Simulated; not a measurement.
Subject: the strain energy of Si, cell A over cell B. The value is E(A) − E(B), in meV per atom.

A: Si (Imma), 4 atoms in the cell, strained: lattice held at the given values; this is a structure built by hand that this text hasn't matched to a measured one, k-point mesh 5×7×9 on the run's own vectors.
```xyz
4
Lattice="5.9560 0.0000 0.0000 0.0000 4.2115 0.0000 0.0000 0.0000 3.5018" Properties=species:S:1:pos:R:3 pbc="T T T"
Si     0.0597     0.0000     0.0000
Si     1.4293     2.1058     0.0000
Si     3.0377     2.1058     1.7509
Si     4.4073     4.2115     1.7509
```

B: Si (diamond, Fd-3m), 2 atoms in the cell, k-point mesh 10×10×10 on the run's own vectors.
```xyz
2
Lattice="0.0000 2.7350 2.7350 2.7350 0.0000 2.7350 2.7350 2.7350 0.0000" Properties=species:S:1:pos:R:3 pbc="T T T"
Si     4.1025     4.1025     4.1025
Si     2.7350     2.7350     2.7350
```

Computed with an electronic-structure code (plane waves, PAW), the program's default PAW set, cutoff 420 eV, 500 eV for r2SCAN. The structures are at rest with PBE, within the held lattices; other levels are single points on them. Neutral cells; Fermi-Dirac smearing of at most 0.05 eV in the solids, energies taken to zero width. The lattices are those relaxed with PBE or held as stated, so at other levels the solids can be strained, which adds to the spread. A dispersion term (D3(BJ), or D4 for r2SCAN) was computed beside these levels and is taken off wherever the name lacks it. No zero-point or thermal terms. No phonons were computed, so the higher form may be unstable once its symmetry is let go.

Predict the value from r2SCAN.

261 meV/atom for A less B, so Si (diamond, Fd-3m) (B) lies lower.

How does the value move with the functional?


| Functional | value (meV/atom) | less r2SCAN |
|---|---|---|
| PBE | 226 | -35 |

The levels span 35 meV/atom, from PBE (226) to r2SCAN (261).

The program is a first-principles code.
